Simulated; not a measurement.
The parent structure is BeO in the wurtzite structure (space group P6_3mc, No. 186; a = 2.690 Å, c = 4.370 Å). Axes: x lies along a and z along c of the hexagonal cell.

Level of theory: DFT with r2SCAN, PAW potentials and a 500 eV plane-wave cutoff, spin-orbit coupling left out.

Before the change:

- Band gap: 8.55 eV
- Pressure: 0.00 GPa
- Valence-band top at Γ: 0.00, -0.04, -0.04 eV

The change: the symmetric strain tensor [-0.0106 0.0101 0.0039; 0.0101 -0.0214 0.0060; 0.0039 0.0060 -0.0183]; the atoms relax in the strained cell.

Problem. Predict the new band gap.

Solution. The band gap rises by 0.52 eV, from 8.55 eV to 9.07 eV.

Problem. What does the calculation give for the pressure after the change?

Solution. The pressure (mean of the normal stresses, compression positive) goes from zero to 12.62 GPa.

Problem. Estimate the effect on the energy relative to the base.

Solution. The energy rises by 16 meV/atom.

Problem. What happens to the valence-band top at Γ?

Solution. The valence-band top at Γ (three highest levels, from the VBM) changes from 0.00, -0.04, -0.04 eV to 0.00, -0.04, -0.19 eV.

Whether these cells are dynamically stable was not tested.
